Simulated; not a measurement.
# KCl, pressure series

Consider KCl in the rock salt structure (space group Fm-3m, No. 225; a = 6.243 Å).

Cell and atoms are relaxed at each pressure.

Level of theory: PBEsol (PAW; 420 eV plane waves; no SOC).

Notes on the quantities. enthalpy: H = E + PV relative to the base's energy.

| variant | electron mass | band gap | enthalpy |
|---|---|---|---|
| base | 0.43 mₑ (at Γ) | 5.10 eV | – |
| pressure −2 GPa | 0.46 mₑ (at Γ) | 4.63 eV | -0.41 eV/atom |
| pressure −1 GPa | 0.45 mₑ (at Γ) | 4.90 eV | -0.20 eV/atom |
| pressure 0.3 GPa | 0.43 mₑ (at Γ) | 5.15 eV | +0.06 eV/atom |
| pressure 0.7 GPa | 0.43 mₑ (at Γ) | 5.22 eV | +0.13 eV/atom |
| pressure 1.5 GPa | 0.43 mₑ (at Γ) | 5.34 eV | +0.27 eV/atom |
| pressure 3 GPa | 0.42 mₑ (at Γ) | 5.53 eV | +0.53 eV/atom |
| pressure 5 GPa | 0.41 mₑ (at Γ) | 5.74 eV | +0.86 eV/atom |
| pressure 7.5 GPa | 1.2 mₑ along k, 0.45 mₑ across (at X) | 5.96 eV | +1.25 eV/atom |
| pressure 10 GPa | 1.2 mₑ along k, 0.43 mₑ across (at X) | 5.85 eV | +1.62 eV/atom |

Load acts through the strain it causes; cell and atoms are relaxed under it. Effective masses come from finite differences of ±0.01 Å⁻¹. Along k means along the line from Γ to the band edge. No phonon test of stability was made. Competing high-pressure phases were not computed.
